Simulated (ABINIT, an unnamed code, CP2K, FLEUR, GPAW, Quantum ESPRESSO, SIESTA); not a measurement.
**PbS2 (I4/mcm, 6 atoms in the cell) computed with different codes at matched settings**

Self-consistent single point.

```
CELL_PARAMETERS angstrom
     -3.06881     3.06881     3.76905
      3.06881    -3.06881     3.76905
      3.06881     3.06881    -3.76905
ATOMIC_POSITIONS crystal
  Pb 0.75000 0.75000 0.00000
  Pb 0.25000 0.25000 0.00000
  S  0.11903 0.61903 0.73806
  S  0.88097 0.38097 0.26194
  S  0.61903 0.88097 0.50000
  S  0.38097 0.11903 0.50000
```

All programs got the same cell, k-point mesh and kind of occupations (in the unnamed code's words: kpoints.mp_grid.grid = 6 6 6; scf.occupations.method = fermi_dirac; scf.occupations.width = 0.05 eV); potentials, basis and cutoffs are each program's usual ones.

```json
[
 {"code": "CP2K", "model": "LDA (Pade form), GPW, DZVP-MOLOPT-SR-GTH basis, GTH-PADE potentials (GTH_POTENTIALS)", "pressure (GPa)": "-3.59", "largest force (eV/Å)": "0.228", "k-points": "112", "cutoff": "grid 400 Ry"},
 {"code": "FLEUR", "model": "LDA (Perdew-Zunger), all-electron FLAPW (FLEUR), scalar-relativistic valence", "pressure (GPa)": "–", "largest force (eV/Å)": "0.258", "k-points": "30", "cutoff": "Kmax 4.5 1/bohr"},
 {"code": "ABINIT", "model": "LDA (PW92), PAW (JTH v2.0 LDA PAW)", "pressure (GPa)": "-3.29", "largest force (eV/Å)": "0.218", "k-points": "30", "cutoff": "42 Ry"},
 {"code": "Quantum ESPRESSO", "model": "LDA (PW92), PseudoDojo standard norm-conserving (LDA) pseudopotentials", "pressure (GPa)": "-3.24", "largest force (eV/Å)": "0.209", "k-points": "30", "cutoff": "60 Ry"},
 {"code": "SIESTA", "model": "LDA PW92, numerical atomic orbitals DZP, PseudoDojo LDA standard norm-conserving potentials (rewritten from UPF to PSML)", "pressure (GPa)": "-3.41", "largest force (eV/Å)": "0.592", "k-points": "132", "cutoff": "grid 400 Ry"},
 {"code": "unnamed code", "model": "LDA (PW92), PAW files made with PBE", "pressure (GPa)": "-3.27", "largest force (eV/Å)": "0.233", "k-points": "30", "cutoff": "default"},
 {"code": "GPAW", "model": "LDA (Perdew-Wang 92), GPAW PAW datasets LDA (gpaw-data 1.0.1)", "pressure (GPa)": "-3.38", "largest force (eV/Å)": "0.264", "k-points": "30", "cutoff": "550 eV"}
]
```

A dash marks a value that a program does not give, or that is left out as unsure.

The spread over the programs that give each value: pressure within 0.35 GPa; largest force within 0.383 eV/Å.

The starting cell comes from a database of computed structures (which also holds hypothetical and non-ambient phases and stackings), without a prior relaxation at this level. Its lattice was rescaled by a random factor within 2.5 % of one. On the unnamed code's run: Spin-orbit coupling is off. In the base run, with a pressure of about -3 GPa the cell is away from its equilibrium volume at this level. A gap is left out here, as mesh or smearing make it unsure.

Problem. Why do the programs differ, and what cannot be compared?

Solution. Differences of this kind can come from the potentials, where these differ, and from what each basis and cutoff leave unconverged. The valence holds different numbers of electrons (CP2K 32, FLEUR 52, ABINIT 52, Quantum ESPRESSO 52, SIESTA 52, the unnamed code 52, GPAW 52). The zero of total energies and Fermi levels follows the potentials and each program's conventions, so they are not compared here. CP2K and SIESTA use small atom-centred bases, whose incompleteness enters pressures, forces and empty levels differently from a plane-wave cutoff. FLEUR treats all electrons, but the usual bases taken here (sphere radii, linearisation, local orbitals, empty states) were not tested for convergence, so the values are no reference for the others. The unnamed code's pressure is given at a fixed set of plane waves, as the other plane-wave codes print theirs; with its correction for the finite basis it is -3.23 GPa. The programs reduce the same mesh by symmetry to different extents, which changes the work and not the result. In the force vectors, SIESTA (by 0.367) lies more than 0.08 eV/Å from the median of the plane-wave programs.

Keys are those of the unnamed code.
